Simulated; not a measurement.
Data:

```yaml
crystal:
  lattice:
    - [3.83810, 0.00000, 0.00000]
    - [-1.91905, 3.32390, 0.00000]
    - [0.00000, 0.00000, 6.26855]
  atoms:
    - { symbol: Ga, position: [0.33333, 0.66667, 0.99991] }
    - { symbol: Ga, position: [0.66667, 0.33333, 0.49991] }
    - { symbol: P, position: [0.33333, 0.66667, 0.37509] }
    - { symbol: P, position: [0.66667, 0.33333, 0.87509] }
```

Level of theory: r2SCAN with spin-orbit coupling, rigid bands (plane waves, PAW). Condition of this run: uniaxial stress along c of 1.4 GPa (compression positive) (the target of the relaxation). Cell: cell and atoms relaxed with PBEsol, then loaded as said.

### Question
Predict the electron conductivity mass (n e² τ/σ) at 300 K, by direction if it differs.

### Answer
0.186 (x), 0.186 (y), 1.06 (z) mₑ.

### Question
What conductivity effective mass do dilute holes have at 300 K?

### Answer
0.60 (x), 0.60 (y), 0.88 (z) mₑ.

### Question
And the band gap?

### Answer
1.65 eV at this level; semilocal functionals usually fall short of the measured gap.

Rigid bands, one relaxation time for all states, no polarons. Geometry: cell and atoms relaxed with PBEsol.
